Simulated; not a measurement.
End structure of the (10-11) surface of corundum in its 1x1 cell (cut with top plane Al, bottom plane Al), relaxed from an ideal cut (the real face may reconstruct), outermost plane spacing 0.36 Å in the ideal cut (one of several cuts of this face), with 0.667 Al a cell over the bulk's ratio, from a spin-polarised start:

```
CELL_PARAMETERS angstrom
      4.80875     0.00000     0.00000
      2.40438     4.58998     0.00000
      0.00000     0.00000    27.50000
ATOMIC_POSITIONS crystal
  Al 0.50514 0.94213 0.30241
  O  0.09416 0.10829 0.31251
  O  0.52859 0.60060 0.32562
  Al 0.12760 0.78411 0.34713
  O  0.67730 0.03493 0.35578
  Al 0.83174 0.33418 0.36360
  O  0.09941 0.49184 0.38179
  O  0.17574 0.96247 0.40280
  Al 0.43789 0.13206 0.41373
  O  0.60338 0.40813 0.42616
  Al 0.16051 0.68602 0.44387
  O  0.73024 0.85327 0.45597
  O  0.19024 0.32559 0.47239
  Al 0.75736 0.49117 0.48398
  O  0.31552 0.76980 0.50000
  Al 0.47873 0.04843 0.51602
  O  0.74603 0.21401 0.52761
  O  0.81371 0.68633 0.54403
  Al 0.07672 0.85359 0.55613
  O  0.24171 0.13147 0.57384
  Al 0.80015 0.40754 0.58627
  O  0.36841 0.57713 0.59720
  O  0.82145 0.04776 0.61821
  Al 0.39611 0.20542 0.63640
  O  0.94244 0.50467 0.64422
  Al 0.14190 0.75549 0.65287
  O  0.35939 0.93900 0.67438
  O  0.43264 0.43132 0.68749
  Al 0.67747 0.59747 0.69759
```

Set-up: 29 atoms, Al12O17, 11.1 Å thick at the start; mesh 6x6x1; 0.025 eV smearing; dipole correction on; all atoms relaxed; held to the start's symmetry, so lower structures may exist; spin-polarised from one start with parallel moments (other orders not tried), ending with about 2.0 μB a cell; orders that need a larger cell were not tried, no spin-orbit, no U.

Q: Predict the highest filled level below the top vacuum level from PBE run with an electronic-structure code.

A: 4.82 eV

Q: Give the ionisation potential (bulk valence edge below the top vacuum level) at the level PBE.

A: 7.75 eV

Q: What is the computed electron affinity (the ionisation potential less the bulk band gap) (PBE)?

A: 1.90 eV

Q: Give the gap of the slab on its k-mesh at the level PBE.

A: 0.74 eV
